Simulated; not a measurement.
**How far PBE and PBEsol part for AgI, pressure 22.5 GPa**

Base system: AgI in the rock salt structure (space group Fm-3m, No. 225; a = 6.158 Å; a model cell, its experimental status unchecked).

(Cell as relaxed with PBE.)

Levels (PAW): PBE (420 eV, no SOC); PBEsol (420 eV, no SOC).

Each level relaxes its own structure.

| base | PBE | PBEsol |
|---|---|---|
| volume per atom | 29.19 Å³ | 26.80 Å³ |
| lattice parameter a | 6.158 Å | 5.985 Å |
| band gap | 0.72 eV | 0.38 eV |

Perturbation: a hydrostatic pressure of 22.5 GPa.

| quantity | PBE | PBEsol |
|---|---|---|
| band gap | zero | zero |
| lattice parameter a | 5.583 Å | 5.511 Å |

PBE's lattice parameter a lies 0.072 Å above PBEsol's (1.3 %); the two agree on the band gap. Neither level is exact; PBEsol is the comparison here, not a measurement.

The mesh was chosen for an insulator and is coarse for the gapless case. Spin-orbit coupling, missing from the scalar runs, can matter with I. Load acts through the strain it causes; cell and atoms are relaxed under it. Stability against distortions was not tested. Competing high-pressure phases were not computed. The final runs are not spin-polarised. This is not the structure that AgI has at room temperature and ambient pressure. A zero or small gap of AgI under pressure 22.5 GPa can be the functional's error rather than a property of the material.
